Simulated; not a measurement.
A structure of wurtzite GaN, (10-10) cell off equilibrium:

```xyz
8
Lattice="3.2200 0.0000 0.0000 0.0000 5.2400 0.0000 0.0000 0.0000 5.5772" Properties=species:S:1:pos:R:3 pbc="T T T"
Ga     0.0000     0.0000     0.0000
N      0.0000     1.9702     0.0000
Ga     1.6100     2.6200     0.9295
N      1.6100     4.5902     0.9295
Ga     1.6100     0.0000     2.7886
N      1.6100     1.9702     2.7886
Ga     0.0000     2.6200     3.7181
N      0.0000     4.5902     3.7181
```

Level of theory: PBE (plane waves to 420 eV, PAW). No spin–orbit coupling. Its k-point mesh 10×6×6, Fermi–Dirac width 0.01 eV.

Q: What forces act on the atoms (eV/Å, in the order given), and what is the pressure?

A: 
```
atom     Fx      Fy     Fz
----  -----  ------  -----
Ga1   0.000  -0.051  0.000
N2    0.000   0.051  0.000
Ga3   0.000  -0.051  0.000
N4    0.000   0.051  0.000
Ga5   0.000  -0.051  0.000
N6    0.000   0.051  0.000
Ga7   0.000  -0.051  0.000
N8    0.000   0.051  0.000
```

Pressure: -0.07 GPa.
